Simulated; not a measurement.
Related cells compared by their work function (top / bottom face where they differ).

Cell A: a slab of Cu (fcc, Fm-3m) cut along (111), 21 atoms, hexagonal cell of 5.13 Å (22.8 Å²), symmetry P3m1, 9.4 Å thick under 16 Å of vacuum, in-plane vectors held at the crystal's; planes from bottom to top: Cu4 × 5 | N; added, foreign or displaced atoms, above the top plane: N bound to 3 Cu at 1.83 Å; spin state with PBE: run without spin, k-point mesh 11×11×1.
```yaml
crystal:
  lattice:
    - [5.13338, 0.00000, 0.00000]
    - [2.56669, 4.44564, 0.00000]
    - [0.00000, 0.00000, 25.74123]
  atoms:
    - { symbol: Cu, position: [0.83361, 0.33319, 0.31245] }
    - { symbol: Cu, position: [0.33319, 0.33319, 0.31245] }
    - { symbol: Cu, position: [0.83333, 0.83333, 0.31223] }
    - { symbol: Cu, position: [0.33319, 0.83361, 0.31245] }
    - { symbol: Cu, position: [0.99993, 0.99993, 0.39295] }
    - { symbol: Cu, position: [0.50015, 0.99993, 0.39295] }
    - { symbol: Cu, position: [0.99993, 0.50015, 0.39295] }
    - { symbol: Cu, position: [0.50000, 0.50000, 0.39310] }
    - { symbol: Cu, position: [0.16667, 0.16667, 0.47359] }
    - { symbol: Cu, position: [0.66710, 0.16580, 0.47417] }
    - { symbol: Cu, position: [0.16580, 0.66710, 0.47417] }
    - { symbol: Cu, position: [0.66710, 0.66710, 0.47417] }
    - { symbol: Cu, position: [0.83438, 0.33281, 0.55453] }
    - { symbol: Cu, position: [0.33281, 0.33281, 0.55453] }
    - { symbol: Cu, position: [0.83333, 0.83333, 0.55627] }
    - { symbol: Cu, position: [0.33281, 0.83438, 0.55453] }
    - { symbol: Cu, position: [0.99428, 0.99428, 0.63788] }
    - { symbol: Cu, position: [0.51144, 0.99428, 0.63788] }
    - { symbol: Cu, position: [0.99428, 0.51144, 0.63788] }
    - { symbol: Cu, position: [0.50000, 0.50000, 0.63393] }
    - { symbol: N, position: [0.16667, 0.16667, 0.67643] }
```

Cell B: a slab of Cu (fcc, Fm-3m) cut along (111), 6 atoms, hexagonal cell of 2.57 Å (5.7 Å²), symmetry P3m1, 9.7 Å thick under 16 Å of vacuum, in-plane vectors held at the crystal's; planes from bottom to top: Cu × 5 | N; added, foreign or displaced atoms, above the top plane: N bound to 3 Cu at 1.91 Å; spin state with PBE: run without spin, k-point mesh 21×21×1.
```
CELL_PARAMETERS angstrom
      2.56669     0.00000     0.00000
      1.28335     2.22282     0.00000
      0.00000     0.00000    25.74123
ATOMIC_POSITIONS crystal
  Cu 0.66667 0.66667 0.31126
  Cu 0.00000 0.00000 0.39206
  Cu 0.33333 0.33333 0.47353
  Cu 0.66667 0.66667 0.55484
  Cu 0.00000 0.00000 0.63940
  N  0.33333 0.33333 0.68619
```

Plane-wave PAW calculations with the program, its default PAW set, cutoff 420 eV, 500 eV for r2SCAN. The structures are at rest with PBE, within the held lattices; other levels are single points on them. Neutral cells; Fermi-Dirac smearing of at most 0.10 eV in the solids, energies taken to zero width. The lattices are those relaxed with PBE, so at other levels the solids can be strained, which adds to the spread. Larger cells are relaxed from a start prepared with the learned potential CHGNet till forces fall under 0.03 eV/Å, which some starts already meet. Cells are local rest points, mostly with their start's symmetry. No Hubbard U is applied. No correction for cell size. A dispersion term ran beside these levels; it doesn't touch the electrons. Vacuum level less Fermi level; the slabs are metallic.

Predict the work function (top / bottom face where they differ) (eV) of each cell with r2SCAN.


| system | r2SCAN |
|---|---|
| A | 5.89 / 4.85 |
| B | 7.80 / 4.86 |

With r2SCAN the top face's value of B exceeds that of A by 1.91 eV.

How do the other levels compare?


```tsv
system	PBE
A	5.77 / 4.81
B	7.54 / 4.82
```

With PBE the top face's value of B exceeds that of A by 1.77 eV.
